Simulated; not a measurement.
# Input and output of a self-consistent single point for MnO2 (Cmm2, 6 atoms in the cell) (unnamed code)

Method of the run: LDA (PW92), default PAW files made with PBE (plane waves; the unnamed code).

This input was run:

Unnamed-code input:
```yaml
# MnO2
crystal:
  lattice:
    - [4.378000, 0.000000, 0.000000]
    - [0.000000, 4.378000, 0.000000]
    - [0.000000, 0.000000, 2.855650]
  atoms:
    - { symbol: Mn, position: [0.000000, 0.000000, 0.017509], spin: 3.0 }
    - { symbol: Mn, position: [0.500000, 0.500000, 0.500000], spin: -3.0 }
    - { symbol: O, position: [0.305000, 0.305000, 0.000000] }
    - { symbol: O, position: [0.805000, 0.195000, 0.500000] }
    - { symbol: O, position: [0.195000, 0.805000, 0.500000] }
    - { symbol: O, position: [0.695000, 0.695000, 0.000000] }
basis:
  ecutwfc: 420.0
kpoints:
  mp_grid: { grid: [5, 5, 8] }
hamiltonian:
  xc: lda
  pseudopotentials: { kind: paw }
magnetization:
  spin_polarized: true
scf:
  occupations: { method: fermi_dirac, width: 0.01 }
output:
  forces: true
  eigenvalues: true
  stress: true
```

The program printed (abridged):

```
WARN dft: RAYON_NUM_THREADS=1 ignored (pool sized by the plan → 1); use --threads N
Pseudopotentials: kind: paw
Pseudopotential: Mn, paw, valence charge 15
Pseudopotential: O, paw, valence charge 6
Crystal: 6 atoms, lattice volume = 54.734 Å³
Basis set: ecut = 420 eV, 1065 PW (Γ)
Bands: 36, of which v1, the nominal top of the filled ones, is band 27 counted from 1 (26 counted from 0)
Symmetry: 4 space group operations
Space group: Cmm2 (ITA 35), of the structure as read, at distance tolerance 3.8e-5 Å
Magnetic group: BNS 35.165 (UNI 263), of the structure as read, at distance tolerance 3.8e-5 Å
k-points: 45 of 200 (time reversal used)
PAW frozen core: Mn, regenerated for the run's functional, and the local potential with it
PAW frozen core: O, regenerated for the run's functional, and the local potential with it
Initial density: superposition of atomic densities (chi_scale 0.1, normalization cell, long waves kept (reshape's long-wave potential 0.00 eV rms))
Starting moments: Σ|m| = 6 μB on 2 of 6 sites
Starting magnetic order: compensated ferrimagnet; no operation exchanges its spin sublattices
Initial wavefunctions: pseudopotential atomic-orbital guess
Eigensolver: davidson
Functional: x = slater, c = lda
SCF iter   1: F=—  HF=-9903.292039 eV  |F-HF|=—  |Δ(HF+E_count)|=         —  Δρ=4.89e-2 (↑4.86e-2 ↓4.89e-2)  dr2=2.24e0  dr2_m=4.62e-1  M=-0.006 μB ∫|m|=5.208 μB  β_m=0.30  ethr=3.10e-3  ⟨swp⟩=5.4  Hψ=10962  notcnv=0
Mixer restart at iter 1: flushing history
all-band conjugate gradients solve this SCF's bands
preconditioner: auto → Kerker (q_TF=auto, 2.722 Å⁻¹)
spin=Collinear: Kerker preconditioning applied to the charge; magnetization (m = ρ↑ − ρ↓) channel mixes plain (no charge-response kernel on spin).
SCF iter   2: F=—  HF=-9903.465005 eV  |F-HF|=—  |Δ(HF+E_count)|=   1.73e-1  Δρ=3.42e-2 (↑3.40e-2 ↓3.42e-2)  dr2=1.14e0  dr2_m=2.49e-1  M=-0.005 μB ∫|m|=5.184 μB  β_m=0.62  ethr=3.10e-3  ⟨swp⟩=2.0  Hψ=4604  notcnv=0  defer=180
SCF iter   3: F=—  HF=-9903.800037 eV  |F-HF|=—  |Δ(HF+E_count)|=   3.35e-1  Δρ=1.08e-2 (↑1.08e-2 ↓1.08e-2)  dr2=3.24e-1  dr2_m=9.93e-3  M=-0.004 μB ∫|m|=5.097 μB  β_m=0.65  ethr=2.11e-3  ⟨swp⟩=3.2  Hψ=5808  notcnv=0  defer=180
SCF iter   4: F=—  HF=-9903.742293 eV  |F-HF|=—  |Δ(HF+E_count)|=   5.77e-2  Δρ=6.23e-3 (↑6.21e-3 ↓6.23e-3)  dr2=5.10e-2  dr2_m=2.21e-3  M=-0.004 μB ∫|m|=5.085 μB  β_m=0.79  ethr=6.00e-4  ⟨swp⟩=2.8  Hψ=6218  notcnv=0  defer=178
SCF iter   5: F=—  HF=-9903.753747 eV  |F-HF|=—  |Δ(HF+E_count)|=   1.15e-2  Δρ=3.53e-3 (↑3.48e-3 ↓3.53e-3)  dr2=1.82e-2  dr2_m=6.99e-4  M=-0.004 μB ∫|m|=5.108 μB  β_m=0.89  ethr=9.45e-5  ⟨swp⟩=2.3  Hψ=5219  notcnv=0  defer=178
SCF iter   6: F=—  HF=-9903.756914 eV  |F-HF|=—  |Δ(HF+E_count)|=   3.17e-3  Δρ=8.94e-4 (↑8.94e-4 ↓6.73e-4)  dr2=1.04e-3  dr2_m=1.27e-4  M=-0.002 μB ∫|m|=5.122 μB  β_m=0.95  ethr=3.36e-5  ⟨swp⟩=3.3  Hψ=6572  notcnv=0  defer=178
SCF iter   7: F=—  HF=-9903.756777 eV  |F-HF|=—  |Δ(HF+E_count)|=   1.37e-4  Δρ=6.79e-4 (↑6.79e-4 ↓5.92e-4)  dr2=6.05e-4  dr2_m=5.31e-5  M=-0.004 μB ∫|m|=5.122 μB  β_m=0.84  ethr=1.92e-6  ⟨swp⟩=2.0  Hψ=5526  notcnv=0  defer=178
SCF iter   8: F=—  HF=-9903.756727 eV  |F-HF|=—  |Δ(HF+E_count)|=   5.04e-5  Δρ=2.74e-4 (↑2.63e-4 ↓2.74e-4)  dr2=1.12e-4  dr2_m=5.37e-6  M=-0.001 μB ∫|m|=5.123 μB  β_m=0.74  ethr=1.12e-6  ⟨swp⟩=3.0  Hψ=6187  notcnv=0  defer=178
SCF iter   9: F=—  HF=-9903.756721 eV  |F-HF|=—  |Δ(HF+E_count)|=   5.39e-6  Δρ=6.83e-5 (↑5.92e-5 ↓6.83e-5)  dr2=6.74e-6  dr2_m=2.22e-7  M=-0.002 μB ∫|m|=5.123 μB  β_m=0.87  ethr=2.07e-7  ⟨swp⟩=3.0  Hψ=6226  notcnv=0  defer=178
SCF iter  10: F=—  HF=-9903.756722 eV  |F-HF|=—  |Δ(HF+E_count)|=   4.35e-7  Δρ=3.05e-5 (↑3.05e-5 ↓2.53e-5)  dr2=1.42e-6  dr2_m=1.17e-8  M=-0.002 μB ∫|m|=5.123 μB  β_m=0.93  ethr=1.25e-8  ⟨swp⟩=2.6  Hψ=5187  notcnv=0  defer=178
SCF iter  11: F=—  HF=-9903.756722 eV  |F-HF|=—  |Δ(HF+E_count)|=   1.13e-8  Δρ=2.12e-5 (↑2.12e-5 ↓1.75e-5)  dr2=6.45e-7  dr2_m=6.31e-9  M=-0.002 μB ∫|m|=5.123 μB  β_m=0.76  ethr=2.62e-9  ⟨swp⟩=2.1  Hψ=4641  notcnv=0  defer=178
SCF iter  12: F=—  HF=-9903.756722 eV  |F-HF|=—  |Δ(HF+E_count)|=   7.49e-8  Δρ=7.79e-6 (↑7.79e-6 ↓6.07e-6)  dr2=9.23e-8  dr2_m=2.77e-9  M=-0.002 μB ∫|m|=5.123 μB  β_m=0.88  ethr=1.19e-9  ⟨swp⟩=2.6  Hψ=4671  notcnv=0  defer=178
SCF iter  13: F=—  HF=-9903.756722 eV  |F-HF|=—  |Δ(HF+E_count)|=   2.18e-8  Δρ=6.78e-6 (↑6.78e-6 ↓5.69e-6)  dr2=1.03e-7  dr2_m=1.36e-9  M=-0.002 μB ∫|m|=5.123 μB  β_m=0.94  ethr=1.71e-10  ⟨swp⟩=1.6  Hψ=3416  notcnv=0  defer=178
SCF iter  14: F=-9903.756722 eV  HF=-9903.756722 eV  |F-HF|=4.97e-8  |Δ(HF+E_count)|=   3.63e-9  Δρ=5.04e-6 (↑5.04e-6 ↓4.51e-6)  dr2=5.32e-8  dr2_m=7.03e-10  M=-0.002 μB ∫|m|=5.123 μB  ethr=1.71e-10  ⟨swp⟩=8.2  Hψ=11883  notcnv=0
SCF 1 converged in 14 iterations: F = -9903.756722 eV  dr2 = 5.32e-8
SCF converged after 14 iterations
Magnetization: -0.0020 μB (26.9990 up, 27.0010 down)
Absolute magnetization: 5.1340 μB (∫|ρ↑−ρ↓|, with the PAW one-centre terms)
Spin contamination: 2.5115 ħ² per cell (⟨S²⟩ above its minimum at these occupations)
Per-site moments (μB) at R_I (Å): [(2.047163450447377, 0.7556797831354359), (-2.077405084421408, 0.7713116619759268), (-0.04967312273970324, 0.7713116619759268), (0.05053824904546592, 0.7556797831354359), (0.050538249045465944, 0.7556797831354359), [...]
Free energy (F): -9903.756722 eV
Harris-Foulkes:  -9903.756722 eV  (|F-HF|=4.97e-8)
Internal energy: -9903.756369 eV  (E = F + TS)
E sigma→0 (E₀):  -9903.756545 eV
Entropy (-TS):   -0.000353 eV (-0.059 meV/atom)
Fermi energy:    10.804512 eV
--- Per-component energies (eV) ---
  E_band       = -579.969690
  E_kinetic    = 1297.309522
  E_local      = -5435.393438  (includes V_loc(G=0)·N_el)
  E_nonlocal   = 679.592349
  E_hartree    = 2130.977642
  E_xc         = -514.790940
  E_vxc        = -662.195781  (∫ρ·V_xc dr)
  E_paw        = -3060.437915  (= ΣΔE_a)
  E_vpaw       = -721.251238  (= ΣTr[D̂ρ^β])
  E_aug_tail   = 0.010114  (compensation charges beyond the density's cutoff)
  E_ewald      = -5002.179295
  E_core_change = 1.155592  (= ΣΔE_core)
  E_smearing   = -0.000353  (= −TS)
  E_closure    = -0.000000  (closes the sum)
  Σ components = -9903.756722   (vs F -9903.756722, Δ=0.00e0)
--- Forces (eV/Å), atoms counted from 1 ---
  atom   1  Mn     0.00000000     0.00000000    -0.56012823
  atom   2  Mn     0.00000000     0.00000000     0.03410418
  atom   3  O     -0.07956476    -0.07956476     0.02874066
  atom   4  O     -0.10312869     0.10312869     0.23427143
  atom   5  O      0.10312869    -0.10312869     0.23427143
  atom   6  O      0.07956476     0.07956476     0.02874066
  max |Σ_I F_I| component: 1.20e-7 eV/Å
--- Stress (GPa, compression-positive) ---
      -10.220573      -0.192590      -0.000000
       -0.192590     -10.220573      -0.000000
       -0.000000      -0.000000     -14.406339
  P = ⅓ Tr σ = -11.6158 GPa (-116.158 kbar)
  The stress holds the Pulay correction. Without it, at fixed plane waves, as pw.x and ABINIT print it: P = -12.8591 GPa
--- Band table (eV; the first three rows and the last of 90) ---
  k-point 0 ↑: bands = ["-70.0541", "-67.4611", "-39.1835", "-39.0868", "-39.0408", "-36.6268", "-36.5917", "-36.5740", "-9.0977", "-7.1279", "-6.7564", "-6.6336", "2.7941", "3.6320", "4.2113", "4.8661", "5.4365", "6.6215", "6.6970", "7.1568", [...]
  k-point 1 ↑: bands = ["-70.0526", "-67.4594", "-39.2019", "-39.0839", "-39.0394", "-36.6481", "-36.5881", "-36.5724", "-8.9351", "-7.0757", "-6.7885", "-6.6623", "3.0059", "3.7693", "4.4002", "4.7684", "5.1893", "6.5679", "6.9830", "6.9878", [...]
  k-point 2 ↑: bands = ["-70.0490", "-67.4554", "-39.2460", "-39.0769", "-39.0361", "-36.6991", "-36.5796", "-36.5687", "-8.4919", "-6.9872", "-6.8672", "-6.7330", "3.5717", "4.1032", "4.7500", "4.9452", "4.9519", "5.5359", "6.7881", "7.4490", [...]
  k-point 44 ↓: bands = ["-70.0451", "-67.4546", "-39.3082", "-39.0625", "-39.0364", "-36.7743", "-36.5803", "-36.5661", "-7.2215", "-7.1134", "-7.0970", "-6.9960", "3.7346", "4.0255", "4.2963", "4.3780", "5.1478", "5.8907", "6.0911", "6.4778", [...]
```

The run converged in 14 iterations.

The starting cell has typed, rounded lattice constants, without a prior relaxation at this level. Its lattice was rescaled by up to half a per cent. One atom was moved a little off its site on purpose. The magnetic order is the one reached from the typed start; others were not searched systematically. With a pressure of about -12 GPa the cell is away from its equilibrium volume at this level. The unnamed code's pressure includes its estimate of the finite-basis (Pulay) stress. Without the estimate this run gives -12.86 GPa.
